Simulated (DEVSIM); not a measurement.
Device: Au/Ta2O5/p-In0.53Ga0.47As capacitor, at 300 K.

```tsv
layer (left to right)	material	thickness (nm)	Na (cm⁻³)
1	Ta2O5	9.90	-
2	In0.53Ga0.47As	7800	5.3e15
```

Metal gate on the left, work function 5.1 eV. Fixed charge at the semiconductor interface -7.6e11 cm⁻² (in units of +e); no interface traps.

The device is made up for the run: typed textbook-type constants, with dimensions and the other settings drawn at random. Values at 300 K.

```
parameter      Ta2O5  In0.53Ga0.47As
-------------  -----  --------------
gap (eV)         4.4            0.74
affinity (eV)    3.3            4.51
permittivity      24            13.9
Nc (cm⁻³)          -          2.1e17
Nv (cm⁻³)          -          7.7e18
```

Model (solved in DEVSIM): 1D Poisson equation in equilibrium, Boltzmann statistics, complete ionisation; no quantum confinement or tunnelling. Metal contacts follow the ideal Schottky-Mott rule: no Fermi-level pinning, no interface dipoles.

Task: Tabulate band edges, carrier densities and field at 0.35 V on the gate.

Result: Energies count from the Fermi level of the right contact; mesh points crowd at the junctions.

```
x (μm)    Ec (eV)  Ev (eV)  n (cm⁻³)  p (cm⁻³)  field (V/cm)
--------  -------  -------  --------  --------  ------------
0.000       1.450   -2.950     < 1e2     < 1e2         67000
0.001463    1.460   -2.940     < 1e2     < 1e2         67000
0.004173    1.478   -2.922     < 1e2     < 1e2         67000
0.007660    1.502   -2.898     < 1e2     < 1e2         67000
0.009900    0.307   -0.433    1.5e12    4.1e11         56000
0.01145     0.309   -0.431    1.3e12    4.5e11         17000
0.01528     0.316   -0.424    1.0e12    5.8e11         17000
0.02943     0.339   -0.401    4.2e11    1.4e12         16000
0.05867     0.383   -0.357    7.6e10    7.9e12         14000
0.1293      0.465   -0.275     3.2e9    1.9e14          9200
0.2997      0.543   -0.197     1.6e8    3.8e15          1400
0.9296      0.552   -0.188     1.1e8    5.3e15           ≈ 0
2.232       0.552   -0.188     1.1e8    5.3e15           ≈ 0
4.836       0.552   -0.188     1.1e8    5.3e15           ≈ 0
6.903       0.552   -0.188     1.1e8    5.3e15           ≈ 0
7.422       0.552   -0.188     1.1e8    5.3e15           ≈ 0
7.650       0.552   -0.188     1.1e8    5.3e15           ≈ 0
7.744       0.552   -0.188     1.1e8    5.3e15           ≈ 0
7.790       0.552   -0.188     1.1e8    5.3e15           ≈ 0
7.802       0.552   -0.188     1.1e8    5.3e15           ≈ 0
7.807       0.552   -0.188     1.1e8    5.3e15           ≈ 0
7.810       0.552   -0.188     1.1e8    5.3e15           ≈ 0
```
